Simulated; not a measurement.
MgF2 (P4_2/mnm), PBEsol, rigid bands. Band gap 6.89 eV, N_c = 1.00e19 cm⁻³ and N_v = 1.46e20 cm⁻³ at 300 K, conductivity masses along z (a = (4.64, 0.00, 0.00) Å; b = (0.00, 4.64, 0.00) Å; c = (0.00, 0.00, 3.06) Å) of 0.516 mₑ (electrons) and 3.73 mₑ (holes). Take k_BT = 0.02585 eV.

Q: What thermal injection velocity √(2k_BT/πm) limits a ballistic channel along the direction named?

A: 7.49e6 cm/s for electrons and 2.79e6 cm/s for holes, a ratio of √(m_h/m_e) = 2.69, for dilute carriers.

Q: Find the intrinsic carrier density and the intrinsic Fermi level.

A: n_i = √(N_c N_v) exp(−E_g/2k_BT) = 3.82e19 × exp(−133.26) = 5.1e-39 cm⁻³. The level lies (k_BT/2) ln(N_v/N_c) = 35 meV from mid-gap (positive towards the conduction band). Each 0.1 eV added to the gap lowers n_i by a factor of 6.9.

Q: A film of it is 3 nm thick, with its normal along the direction named. Estimate the confinement energies in an infinite well.

A: ħ²π²/(2m t²) = 0.376 eV·nm²/(m/mₑ × t²) gives 81.0 meV for electrons and 11.2 meV for holes, so the gap would widen to about 6.98 eV. Finite barriers and nonparabolic bands lower this, and with several valleys or bands the heaviest mass along the normal sets the lowest level, not this average.

Rigid bands with the computed gap; masses take one relaxation time for all states. Spin-orbit coupling is left out.
